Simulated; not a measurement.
**A short convergence ladder for TePb2Se (R3m, 4 atoms in the cell)**

```
CELL_PARAMETERS angstrom
      2.23586     1.29088     7.29832
     -2.23586     1.29088     7.29832
      0.00000    -2.58175     7.29832
ATOMIC_POSITIONS crystal
  Te 0.50228 0.50228 0.50228
  Pb 0.74470 0.74470 0.74470
  Pb 0.25530 0.25530 0.25530
  Se 0.00000 0.00000 0.00000
```

Base method: LDA (PW92), default PAW files made with PBE (plane waves).

Base settings: basis.ecutwfc = 420 eV; kpoints.mp_grid.grid = 7 7 7; hamiltonian.xc = lda; hamiltonian.pseudopotentials = {kind: paw} (the program's default PAW files); scf.occupations.method = fixed.

**The width of Fermi-Dirac smearing**

In this ladder: scf.occupations.method = fermi_dirac.

The mesh stays at the base's, so the ladder's end is converged at best in this setting alone.

Only quantities that move along the ladder and can be compared are tabulated.

```tsv
scf.occupations.width	free energy less the last step's (meV/atom)	pressure (GPa)	largest difference of a force vector from the last step's (eV/Å)
1 eV	-659.45	0.77	0.168
0.5 eV	-91.43	-2.12	0.075
0.2 eV	-2.77	-2.58	0.005
0.1 eV	-0.08	-2.58	0.000
0.02 eV	0.00	-2.58	0.000
```

Widest scf.occupations.width that holds the pressure within 0.2 GPa of the last step, with all finer ones: 0.2 eV; the step before is off by 0.46 GPa.

Widest scf.occupations.width that holds the forces within 0.005 eV/Å of the last step, with all finer ones: 0.1 eV; the step before is off by slightly more than 0.005 eV/Å.

Widest scf.occupations.width that holds the free energy within 2 meV/atom of the last step, with all finer ones: 0.1 eV; the step before is off by 2.8 meV/atom.

On the base run: the starting cell comes from a database of computed structures (which also holds hypothetical and non-ambient phases and stackings), without a prior relaxation at this level. Its lattice was rescaled by up to half a per cent. One atom was moved a little off its site on purpose. The program's pressure includes its estimate of the finite-basis (Pulay) stress.

Keys are those of the program.
